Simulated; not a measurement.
Lattice constant a of insulating or semiconducting compounds of the fluorite structure type: PBEsol against PBE

unnamed code (plane waves, PAW); cells keep the symmetry of their structure type. The program is a plane-wave DFT code; potentials: the later of its two PAW sets. Static lattice, each level relaxed to under 0.1 GPa.

Here x stands for PBE a and y for PBEsol less PBE.

```csv
solid,PBE a (Å),PBEsol less PBE (Å)
HfO2,5.098,-0.054
ZrO2,5.116,-0.052
CdF2,5.481,-0.098
CaF2,5.511,-0.090
BaF2,6.246,-0.109
SrCl2,7.041,?
```

Fit y of the 5 rows that show it with a straight line. With u = x - 5.5, the rows have u = -0.4020, -0.3840, -0.0190, 0.0110, 0.7460. Means: u -0.0096000, y -0.0806. About the means, the sum of products is -0.042635 and the sum of squares of u is 0.86560; the slope is their ratio. Least squares gives y = -0.0811 - 0.04925·u. Residuals (row less fit): 0.0073, 0.0102, -0.0178, -0.0084, 0.0088; standard error 0.0144 (degrees of freedom: 3). The slope is -0.0493 with a standard error of 0.015.

Estimate the missing y (x = 7.041); what did the run itself give?

u = 1.5410, so y = -0.0811 - 0.04925 × 1.5410 = -0.1570 Å. The calculation gives -0.133 Å, 0.0240 Å above the prediction (29.6 % of the range of y in the table). The row lies outside the fitted rows, so this is an extrapolation. From the scatter of the fitted rows alone, a prediction at this place has a standard error of 0.0287 Å, so the miss is 0.8 times that.

HfO2 is here the high-temperature cubic form, which is unstable at 0 K; the monoclinic form is the stable one. ZrO2 is here the high-temperature cubic form, which is unstable at 0 K; the monoclinic form is the stable one. The rows are a random draw from the solids of this series computed here; series whose standard error about the line passes 12 to 30 % of the range of y, or with no trend, aren't shown in this form.
